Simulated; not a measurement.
Take AlAs in the zinc blende structure (space group F-43m, No. 216; a = 5.678 Å) as the base.

Computed with r2SCAN/PAW, spin-orbit coupling left out.

For the base:

| Quantity | Result |
|---|---|
| Volume per atom | 22.88 Å³ |
| Electron mass | 0.82 mₑ along k, 0.24 mₑ across (at X) |
| Gap character | indirect, Γ → X |
| Width of the top valence band | 2.85 eV |
| Band gap | 1.82 eV |

Perturbation: Ga takes the place of Al on all its sites; the structure is relaxed again.

Tabulated Pauling electronegativity and covalent radius: Al 1.61, 1.21 Å; Ga 1.81, 1.22 Å.

Task: What does the calculation give for the volume per atom after the change?

Result: The volume per atom decreases by 0.136 Å³ (22.88 Å³ → 22.75 Å³).

Task: Estimate the effect on the electron mass.

Result: The electron mass becomes 0.051 mₑ (at Γ) (base: 0.82 mₑ along k, 0.24 mₑ across (at X)).

Task: What does the calculation give for the gap character after the change?

Result: The gap character becomes direct at Γ (base: indirect, Γ → X).

Task: Estimate the effect on the width of the top valence band.

Result: The width of the top valence band grows by 0.55 eV, from 2.85 eV to 3.40 eV.

Task: Estimate the effect on the band gap.

Result: The band gap drops by 0.855 eV to 0.96 eV.

Effective masses come from finite differences of ±0.01 Å⁻¹. Along k means along the line from Γ to the band edge. Stability against distortions was not tested.
